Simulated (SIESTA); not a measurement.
## Worked example: self-consistent single point of Sr2Sb (I4/mmm, 6 atoms in the cell) in SIESTA

Computed with GGA PBEsol, numerical atomic orbitals DZP, PseudoDojo PBEsol standard norm-conserving potentials (rewritten from UPF to PSML) run with SIESTA.

This input was run:

```
# files in the folder: Sr.psml Sb.psml (PseudoDojo PBEsol standard)
SystemName  Sr2Sb
SystemLabel Sr2Sb

NumberOfAtoms                6
NumberOfSpecies              2
%block ChemicalSpeciesLabel
  1 38 Sr
  2 51 Sb
%endblock ChemicalSpeciesLabel
LatticeConstant              1.0 Ang
%block LatticeVectors
    -2.529630000    2.529630000    8.925476000
     2.529630000   -2.529630000    8.925476000
     2.529630000    2.529630000   -8.925476000
%endblock LatticeVectors
AtomicCoordinatesFormat      Ang
%block AtomicCoordinatesAndAtomicSpecies
     2.529630000    0.000000000    0.000000000  1
     0.000000000    2.529630000    0.000000000  1
    -0.000000000    0.000000000    5.746399958  1
    -0.000000000    0.000000000   12.104552042  1
     0.000000000   -0.000000000    2.403987706  2
    -0.000000000    0.000000000   15.446964294  2
%endblock AtomicCoordinatesAndAtomicSpecies

XC.functional                GGA
XC.authors                   PBEsol
PAO.BasisSize                DZP
PAO.EnergyShift              0.01 Ry
MeshCutoff                   300 Ry
%block kgrid.MonkhorstPack
    4   0   0  0.0
    0   4   0  0.0
    0   0   4  0.0
%endblock kgrid.MonkhorstPack
OccupationFunction           FD
ElectronicTemperature        100.0 meV

MaxSCFIterations             150
SCF.Mixer.Method             Broyden
SCF.Mixer.Weight             0.1
SCF.Mixer.History            6
SCF.DM.Tolerance             1.0E-05
Diag.ParallelOverK           true
WriteForces                  true
Charge.Mulliken              end
```

Output (repeated stretches shortened):

```
reinit: Reading from file input.fdf

reinit: System Name: Sr2Sb
reinit: System Label: Sr2Sb

coor:   Atomic-coordinates input format  =     Cartesian coordinates
coor:                                          (in Angstroms)

siesta: Atomic coordinates (Bohr) and species
siesta:      4.78031   0.00000   0.00000  1        1
siesta:      0.00000   4.78031   0.00000  1        2
siesta:     -0.00000   0.00000  10.85912  1        3
siesta:     -0.00000   0.00000  22.87429  1        4
siesta:      0.00000  -0.00000   4.54288  2        5
siesta:     -0.00000   0.00000  29.19053  2        6

siesta: System type = bulk

initatomlists: Number of atoms, orbitals, and projectors:      6    72   136

siesta: ******************** Simulation parameters ****************************
redata: Spin configuration                          = none
redata: Time-Reversal Symmetry                      = T
redata: Number of Atomic Species                    =        2
redata: Mesh Cutoff                                 =   300.0000 Ry
redata: Net charge of the system                    =     0.0000 |e|
redata: Min. number of SCF Iter                     =        0
redata: Max. number of SCF Iter                     =      150
redata: SCF convergence failure will abort job
redata: SCF mix quantity                            = Hamiltonian
redata: Mix DM or H after convergence               =   F
redata: Recompute H after scf cycle                 =   F
redata: Mix DM in first SCF step                    =   T
redata: No kicks to SCF
redata: DM Mixing Weight for Kicks                  =     0.5000
redata: Require Harris convergence for SCF          =   F
redata: Harris energy tolerance for SCF             =     0.000100 eV
redata: Require DM convergence for SCF              =   T
redata: DM tolerance for SCF                        =     0.000010
redata: Require EDM convergence for SCF             =   F
   [... lines left out ...]
diag: Parallel distribution                         =     1 x     1
diag: Used triangular part                          = Lower
diag: Absolute tolerance                            =  0.100E-15
diag: Orthogonalization factor                      =  0.100E-05
diag: Memory factor                                 =  1.0000

superc: Internal auxiliary supercell:     5 x     5 x     5  =     125
superc: Number of atoms, orbitals, and projectors:    750   9000  17000

                        Single-point calculation

superc: Internal auxiliary supercell:     5 x     5 x     5  =     125
superc: Number of atoms, orbitals, and projectors:    750   9000  17000

outcell: Unit cell vectors (Ang):
       -2.529630    2.529630    8.925476
        2.529630   -2.529630    8.925476
        2.529630    2.529630   -8.925476

outcell: Cell vector modules (Ang)   :    9.615726    9.615726    9.615726
outcell: Cell angles (23,13,12) (deg):    149.4951    149.4951     43.6830
outcell: Cell volume (Ang**3)        :    228.4575
new_DM -- step:     1
Initializing Density Matrix...

Attempting to read DM from file... Failed...
DM filled with atomic data:

InitMesh: MESH = 80 x 80 x 60 = 384000
InitMesh: Mesh cutoff (required, used) =   300.000   308.415 Ry

stepf: Fermi-Dirac step function
        iscf     Eharris(eV)        E_KS(eV)     FreeEng(eV)     dDmax    Ef(eV) dHmax(eV)
   scf:    1    -8645.154305    -8657.410179    -8657.438789  1.492063 -3.243892  3.134177
   scf:    2    -8657.929317    -8657.676156    -8657.704793  0.021502 -3.259112  2.658582
   scf:    3    -8658.517231    -8658.192355    -8658.222885  0.085414 -3.297391  0.988739
   scf:    4    -8658.273433    -8658.236298    -8658.267857  0.036461 -3.286505  0.214689
   scf:    5    -8658.241021    -8658.238977    -8658.270961  0.012129 -3.283827  0.017672
   scf:    6    -8658.238983    -8658.238987    -8658.271003  0.000360 -3.282978  0.013396
   [... 10 lines left out ...]
   scf:   17    -8658.239025    -8658.239025    -8658.271037  0.000016 -3.282402  0.000186
   scf:   18    -8658.239025    -8658.239025    -8658.271037  0.000014 -3.282392  0.000167
   scf:   19    -8658.239025    -8658.239025    -8658.271037  0.000012 -3.282384  0.000150
   scf:   20    -8658.239025    -8658.239025    -8658.271037  0.000011 -3.282376  0.000135
   scf:   21    -8658.239025    -8658.239025    -8658.271037  0.000010 -3.282370  0.000121
SCF Convergence by DM+H criterion
max |DM_out - DM_in|         :     0.0000098298
max |H_out - H_in|      (eV) :     0.0001208760
SCF cycle converged after 21 iterations

Using DM_out to compute the final energy and forces

siesta: E_KS(eV) =            -8658.2390

siesta: E_KS - E_eggbox =     -8658.2390

siesta: Atomic forces (eV/Ang):
     1   -0.000000    0.000000   -0.000000
     2    0.000000   -0.000000    0.000000
     3   -0.000033   -0.000033   -0.076911
     4    0.000033    0.000033    0.076911
     5    0.000007    0.000007   -0.183011
     6   -0.000007   -0.000007    0.183011
   Tot   -0.000000   -0.000000    0.000000
   Max    0.183011
   Res    0.066172    sqrt( Sum f_i^2 / 3N )
   Max    0.183011    constrained

Stress tensor Voigt[x,y,z,yz,xz,xy] (kbar):      -18.80      -18.80      -16.25        0.83        0.83       -0.05
(Free)E + p*V (eV/cell)    -8655.7115
Target enthalpy (eV/cell)    -8658.2710

siesta: Program's energy decomposition (eV):
siesta: Ebs     =     -1624.562355
siesta: Eions   =     11082.172091
siesta: Ena     =      2644.613455
siesta: Ekin    =      3871.231759
siesta: Enl     =     -2026.505006
siesta: Eso     =         0.000000
siesta: Edftu   =         0.000000
siesta: DEna    =        55.073635
siesta: DUscf   =         1.965176
siesta: DUext   =         0.000000
siesta: Ex      =     -1973.643303
siesta: Ec      =      -148.802650
siesta: Exc     =     -2122.445953
siesta: Eharris =     -8658.239025
siesta: Etot    =     -8658.239025
siesta: FreeEng =     -8658.271037

siesta: Atomic forces (eV/Ang):
siesta:      1   -0.000000    0.000000   -0.000000
siesta:      2    0.000000   -0.000000    0.000000
siesta:      3   -0.000033   -0.000033   -0.076911
siesta:      4    0.000033    0.000033    0.076911
siesta:      5    0.000007    0.000007   -0.183011
siesta:      6   -0.000007   -0.000007    0.183011
siesta: ----------------------------------------
siesta:    Tot   -0.000000   -0.000000    0.000000

siesta: Stress tensor (static) (eV/Ang**3):
siesta:    -0.011733   -0.000033    0.000518
siesta:    -0.000033   -0.011733    0.000518
siesta:     0.000518    0.000518   -0.010145

   [... lines left out ...]
siesta: Cell volume =        228.457481 Ang**3
   [... lines left out ...]
siesta:           0.01120356          0.00700728  eV/Ang**3
siesta:          17.95008179         11.22690527  kBar

mulliken: Atomic and Orbital Populations:

Species: Sr
Atom  Qatom  Qorb
               4s      5s      5s      4py     4pz     4px     5py     5pz
               5px
   1  9.690   1.953   0.582   0.101   2.006   2.007   1.993   0.440   0.293
              0.314
   2  9.690   1.953   0.582   0.101   1.993   2.007   2.006   0.314   0.293
   [... 5 lines left out ...]

Species: Sb
Atom  Qatom  Qorb
               5s      5s      5py     5pz     5px     5py     5pz     5px
               4dxy    4dyz    4dz2    4dxz    4dx2-y2 5dxy    5dyz    5dz2
               5dxz    5dx2-y2
   5 15.757   1.561   0.080   1.556   1.746   1.556  -0.236  -0.352  -0.236
              2.003   2.003   2.004   2.003   2.003   0.008   0.010   0.023

              0.010   0.016
   6 15.757   1.561   0.080   1.556   1.746   1.556  -0.236  -0.352  -0.236
              2.003   2.003   2.004   2.003   2.003   0.008   0.010   0.023

              0.010   0.016

mulliken: Qtot =       70.000

Mulliken Atomic Populations:
Atom #   charge [q] valence [e]  Species
     1     0.310318    9.689682  Sr
     2     0.310317    9.689683  Sr
     3     0.447175    9.552825  Sr
     4     0.447175    9.552825  Sr
     5    -0.757493   15.757493  Sb
     6    -0.757493   15.757493  Sb
 Total    -0.000000
```

The run converged in 21 iterations.

The starting cell comes from a database of computed structures (which also holds hypothetical and non-ambient phases and stackings), without a prior relaxation at this level. Its lattice was rescaled by a random factor within 2.5 % of one. Values carry the incompleteness of an atom-centred basis. The run gives no clean gap (levels at the Fermi energy touch, overlap or are partly filled at this smearing), which alone does not show that the compound is a metal.

Cost on one core of a shared machine: roughly 30 s.
